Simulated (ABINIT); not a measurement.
One base run on GaN (P6_3mc, 8 atoms in the cell) and variants with one or two settings moved

```cif
data_Ga4N4
_chemical_formula_sum 'Ga4 N4'
_space_group_name_H-M_alt 'P63mc'
_space_group_IT_number 186
_space_group_name_Hall 'P 6c -2c'
_cell_length_a 3.19992
_cell_length_b 3.19992
_cell_length_c 10.47573
_cell_angle_alpha 90.000
_cell_angle_beta 90.000
_cell_angle_gamma 120.000
loop_
_atom_site_label
_atom_site_type_symbol
_atom_site_symmetry_multiplicity
_atom_site_Wyckoff_symbol
_atom_site_fract_x
_atom_site_fract_y
_atom_site_fract_z
_atom_site_occupancy
Ga1 Ga 2 a 0.00000 0.00000 0.00000 1
Ga2 Ga 2 b 0.33333 0.66667 0.25018 1
N1 N 2 a 0.00000 0.00000 0.31216 1
N2 N 2 b 0.33333 0.66667 0.06329 1
```

Base run A: PBE, PAW (JTH v2.0 PBE PAW) run with ABINIT, self-consistent single point.

Its settings: pseudos = [Ga.GGA_PBE-JTH.xml, N.GGA_PBE-JTH.xml]; ecut = 26 Ha; pawecutdg = 52 Ha; pawxcdev = 0; occopt = 7; tsmear = 0.00499791 Ha; ngkpt = 7 7 1; nshiftk = 1; shiftk = 0 0 0; potentials = JTH v2.0 PBE PAW; nband = 46; kptopt = 1; nstep = 100; tolvrs = 1e-11.

The starting cell was generated: these elements placed on a structure prototype, without a prior relaxation; it need not be a known phase or ordering of this composition.

ΔF is the free energy per atom less that of run A. A dash stands where there is no value to compare (another energy zero or no entropy term, no result, no spin, no clean gap, or a mesh too coarse for one). 

Run A gave: pressure (GPa) 2.57; largest force (eV/Å) 0.179; gap on the mesh (eV) 1.683; k-points 8.

Runs:
- B: lattice scaled by 1.03
- C: nband: 46 → 38
- D: ngkpt: 7 7 1 → 8 8 2; shiftk: 0 0 0 → 0.5 0.5 0.5
- E: tolvrs: 1e-11 → default; toldfe: default → 1e-05 Ha
- F: pawecutdg: 52 Ha → 26 Ha
- G: iscf: default → 12; diemix: default → 0.7
- H: usexcnhat: default → 1; iscf: default → 7

Problem. What does run D change against A?

Solution. The free energy drops by 4.2 meV/atom, the pressure moves little (2.57 to 2.66 GPa), the largest force goes from 0.179 to 0.186 eV/Å and the gap on the mesh goes from 1.683 to 2.485 eV. The rise in the gap is an artefact of sampling: the shifted mesh leaves out Γ, where GaN has its direct gap, while run A's mesh holds it.

Problem. What does run F change against A?

Solution. The free energy drops by 2.0 meV/atom, the pressure goes from 2.57 to 2.86 GPa, the largest force stays at 0.179 eV/Å and the gap on the mesh moves little (1.683 to 1.686 eV).

| run | ΔF (meV/atom) | pressure (GPa) | largest force (eV/Å) | gap on the mesh (eV) | k-points |
|---|---|---|---|---|---|
| A | 0.00 | 2.57 | 0.179 | 1.683 | 8 |
| B | 30.7 | -10.88 | 0.160 | 1.111 | 8 |
| C | 0.00 | 2.57 | 0.179 | 1.683 | 8 |
| D | -4.2 | 2.66 | 0.186 | 2.485 | 20 |
| E | 0.00 | 2.48 | 0.178 | 1.683 | 8 |
| F | -2.0 | 2.86 | 0.179 | 1.686 | 8 |
| G | 0.00 | 2.57 | 0.179 | 1.683 | 8 |
| H | – | 2.11 | 0.179 | 1.688 | 8 |
